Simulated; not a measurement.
```xyz
12
Lattice="3.5919 0.0000 0.0000 -1.7960 3.1107 0.0000 0.0000 0.0000 33.8200" Properties=species:S:1:pos:R:3 pbc="T T T"
Tl     0.0000     0.0000     0.0000
Tl     0.0000     2.0738     2.8522
Tl     0.0000     0.0000     5.6464
Tl     0.0000     2.0738     8.4550
Tl     0.0000     0.0000    11.2636
Tl     0.0000     2.0738    14.0578
Tl     0.0000     0.0000    16.9100
Tl     0.0000     4.1476    19.7622
Tl     0.0000     0.0000    22.5564
Tl     0.0000     4.1476    25.3650
Tl     0.0000     0.0000    28.1735
Tl     0.0000     4.1476    30.9677
```

Computed with PBE (plane waves to 420 eV, PAW). Spin–orbit coupling is left out, though Tl is heavy enough for it to change the bands of this metal and possibly the fault energy. Its k-point mesh 27×27×4, Fermi–Dirac width 0.1 eV.

Problem. This stack holds a planar fault. Which, and at what energy?

Solution. 2 × I1 fault in 2H of Tl, layers chhhhhchhhhh; about 45 mJ/m² each.
